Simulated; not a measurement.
For CdSe (Fm-3m, No. 225, 2 atoms in the cell; start mp-1055; high-pressure phase), PBE (plane waves, PAW) gives:

- equilibrium lattice constant a = 5.737 Å
- cohesive energy = 2.17 eV/atom

**Question.** What does r²SCAN (PAW) give for the same quantities?

**Answer.** 
- lattice constant a: 5.686 Å (decreases by 0.9 %)
- cohesive energy: 2.46 eV/atom (grows by 0.29 eV/atom)

Changes are worked out from the printed values.

Unless a cell is named, each level is at its own relaxed cell (PBE 23.61, r²SCAN 22.98 Å³/atom).

Caveats: the relaxation could not lower the start's symmetry, so the cell can be a saddle point above a distorted one (PBE, r²SCAN). The program's density-functional and Hartree–Fock values are scalar-relativistic unless marked +SOC, with PAW data made under PBE.

A start named mp-… is a Materials Project structure, which need not be a measured phase.
